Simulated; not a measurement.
Surface: beta-cristobalite SiO2(100) with geminal silanols, 2x2 cell, lowest Si atoms H-capped and held; cell 10.3 x 10.3 Å; in-plane lattice constant set by hand; about 5 Å thick over the host's atoms, 20 atoms held. The numbers are results of PBE-D3(BJ) (plane waves to 420 eV, PAW), not measurements. k mesh 1 x 1 x 1. The slab states were run without spin polarisation. Slab thickness, cell and mesh are as stated and are not converged limits. Energies are static: no zero-point or thermal part. Each state was relaxed from one prepared geometry.

One H2O a cell is brought to the surface left by an earlier step (the surface fragment of SiF4 exchanges a second ligand with a neighbouring O-H group), after HF has left. Relaxed result near the molecule:

```
atom    x (Å)   y (Å)  z (Å)
------  -----  ------  -----
Si(1)   0.172   5.485  5.748
Si(2)   5.335  10.691  5.765
Si(3)   5.326   5.544  5.714
O(36)   1.557  10.282  6.566
H(37)   1.526   9.457  7.080
O(40)   1.555   5.143  6.577
O(44)   4.179  10.910  6.895
H(45)   3.224  10.785  6.666
O(46)   6.725  10.279  6.537
H(47)   6.530   9.647  7.284
O(50)   4.144   5.864  6.794
Si(a0)  2.666   5.921  7.432
F(a2)   2.746   5.338  8.903
F(a3)   2.290   7.476  7.588
O(c0)   5.568   8.815  8.477
H(c1)   5.297   7.902  8.293
H(c2)   4.775   9.361  8.306
```

What is the adsorption energy against the free H2O and the slab before, and how much of it is dispersion?

-0.52 eV (negative: bound); the D3 term gives -0.12 eV of it. Its closest contacts to the rest of the cell: O(c0)...H(47) 1.74 Å, H(c2)...H(47) 2.05 Å, H(c2)...O(44) 2.18 Å.

The cristobalite slab is an idealised model of a hydroxylated silica surface, not a relaxed bulk phase.
